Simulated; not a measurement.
## Ti under a change: uniaxial strain ε_zz = −1.57 %

Take Ti in the hcp (Mg type) structure (space group P6_3/mmc, No. 194; a = 2.9398 Å, c = 4.6540 Å; relaxed with 0.1 eV smearing) as the base. Axes: x lies along a and z along c of the hexagonal cell.

One thing is altered: the cell is compressed by 1.57 % along z with no lateral relaxation, atoms relaxed at fixed cell.

All numbers come from PBE, without spin-orbit coupling. Γ-centred 23×23×13 mesh, Fermi–Dirac width 0.1 eV.

```tsv
quantity	base	changed	shift
volume per atom	17.42 Å³	17.14 Å³	-0.27 Å³
space group	P6_3/mmc (No. 194)	P6_3/mmc (No. 194)	–
shortest interatomic distance	2.880 Å	2.851 Å	-0.029 Å
energy relative to the base (free energy F)	0 meV/atom	+2.6 meV/atom	+2.6 meV/atom
band gap	zero	zero	–
stress (xx, yy, zz, yz, xz, xy; compression positive)	–	(1.2, 1.2, 3.1, 0.0, 0.0, 0.0) GPa	–
```

Relaxations can't break the symmetry they start with, and stability was not tested. Run without spin polarisation: Ti.
